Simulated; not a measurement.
KTaO3 under load (space group R-3m), PBEsol with spin-orbit coupling, rigid bands. Condition of this run: uniaxial stress along [111] of 2 GPa (compression positive) (the target of the relaxation). Band gap 1.99 eV, N_c = 1.13e19 cm⁻³ and N_v = 3.78e20 cm⁻³ at 300 K, conductivity masses of 0.470 mₑ (electrons) and 2.06 mₑ (holes). Take k_BT = 0.02585 eV.

Find the intrinsic carrier density and the intrinsic Fermi level.

n_i = √(N_c N_v) exp(−E_g/2k_BT) = 6.54e19 × exp(−38.49) = 1.3e3 cm⁻³. The level lies (k_BT/2) ln(N_v/N_c) = 45 meV from mid-gap (positive towards the conduction band). Each 0.1 eV added to the gap lowers n_i by a factor of 6.9.

A film of it is 2 nm thick. Estimate the confinement energies in an infinite well.

ħ²π²/(2m t²) = 0.376 eV·nm²/(m/mₑ × t²) gives 200 meV for electrons and 45.6 meV for holes, so the gap would widen to about 2.24 eV. Finite barriers and nonparabolic bands lower this, and with several valleys or bands the heaviest mass along the normal sets the lowest level, not this average.

What built-in voltage has an abrupt junction with N_A = 1e16 and N_D = 1e18 cm⁻³, all dopants ionised?

V_bi = E_g/e − (k_BT/e) ln(N_c N_v/(N_A N_D)) = 1.99 − 0.02585 × 12.96 = 1.65 V, for the computed gap.

Rigid bands with the computed gap; masses take one relaxation time for all states.
